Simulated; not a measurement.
Start from LiF in the rock salt structure (space group Fm-3m, No. 225; a = 4.0680 Å). Axes: x, y, z lie along the cube axes.

Now apply this change: biaxial strain −2.50 %, plane normal [001], relaxed out of plane (Cartesian); in-plane vectors clamped, the third vector and the atoms free.

The values are results of PBE (PAW, spin-orbit coupling left out), not measurements.

Task: Give the band edges at the high-symmetry points of the new zone, measured from its valence-band maximum.

Result: 
| point | valence edge (eV) | conduction edge (eV) |
|---|---|---|
| Γ | 0.00 | 9.00 |
| X | -0.95 | 15.05 |
| P | -0.79 | 15.23 |
| N | -0.24 | 10.73 |
| M | -0.96 | 14.17 |
| S | -0.66 | 14.30 |
| S₀ | -0.66 | 14.30 |
| R | -0.91 | 14.55 |
| G | -0.91 | 14.55 |

The gap is 9.00 eV, direct at Γ.

Stability against distortions was not tested. Labels are those of the standard path for the cell's own space group.
